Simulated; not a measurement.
```yaml
crystal:
  lattice:
    - [3.81235, 0.00000, 0.00000]
    - [0.00000, 3.81235, 0.00000]
    - [0.00000, 0.00000, 23.83035]
  atoms:
    - { symbol: Sr, position: [0.00000, 0.00000, 0.99098] }
    - { symbol: O, position: [0.50000, 0.50000, 0.99948] }
    - { symbol: Ti, position: [0.50000, 0.50000, 0.07698] }
    - { symbol: O, position: [0.50000, 0.00000, 0.08667] }
    - { symbol: O, position: [0.00000, 0.50000, 0.08667] }
    - { symbol: Sr, position: [0.00000, 0.00000, 0.16432] }
    - { symbol: O, position: [0.50000, 0.50000, 0.17358] }
    - { symbol: Ti, position: [0.50000, 0.50000, 0.25094] }
    - { symbol: O, position: [0.50000, 0.00000, 0.26032] }
    - { symbol: O, position: [0.00000, 0.50000, 0.26032] }
    - { symbol: Sr, position: [0.00000, 0.00000, 0.33741] }
    - { symbol: O, position: [0.50000, 0.50000, 0.34774] }
    - { symbol: Ti, position: [0.50000, 0.50000, 0.42605] }
    - { symbol: O, position: [0.50000, 0.00000, 0.43473] }
    - { symbol: O, position: [0.00000, 0.50000, 0.43473] }
    - { symbol: La, position: [0.00000, 0.00000, 0.51582] }
    - { symbol: O, position: [0.50000, 0.50000, 0.51504] }
    - { symbol: Al, position: [0.50000, 0.50000, 0.59526] }
    - { symbol: O, position: [0.50000, 0.00000, 0.59455] }
    - { symbol: O, position: [0.00000, 0.50000, 0.59455] }
    - { symbol: La, position: [0.00000, 0.00000, 0.67608] }
    - { symbol: O, position: [0.50000, 0.50000, 0.67486] }
    - { symbol: Al, position: [0.50000, 0.50000, 0.75514] }
    - { symbol: O, position: [0.50000, 0.00000, 0.75457] }
    - { symbol: O, position: [0.00000, 0.50000, 0.75457] }
    - { symbol: La, position: [0.00000, 0.00000, 0.83628] }
    - { symbol: O, position: [0.50000, 0.50000, 0.83480] }
    - { symbol: Al, position: [0.50000, 0.50000, 0.91432] }
    - { symbol: O, position: [0.50000, 0.00000, 0.91470] }
    - { symbol: O, position: [0.00000, 0.50000, 0.91470] }
```

The numbers are results of PBE (plane waves to 420 eV, PAW), not measurements. Scalar-relativistic, without spin–orbit coupling; the runs are not spin-polarised. Its k-point mesh 10×10×2, Fermi–Dirac width 0.05 eV.

**Question.** This cell holds two materials in layers. Name them, and give the band gap of the whole cell at this level.

**Answer.** A (001) superlattice of 3 unit cells of SrTiO3 and 3 of LaAlO3 (both in the cubic perovskite type), in-plane lattice that of LaAlO3; the cell holds Sr3O18Ti3La3Al3 (LaAlO3 held in this type, which need not be the stable form; untilted, as the cell's symmetry holds it, where a distortion can lie lower).
- band gap of the whole cell, on this k-point mesh: 1.59 eV
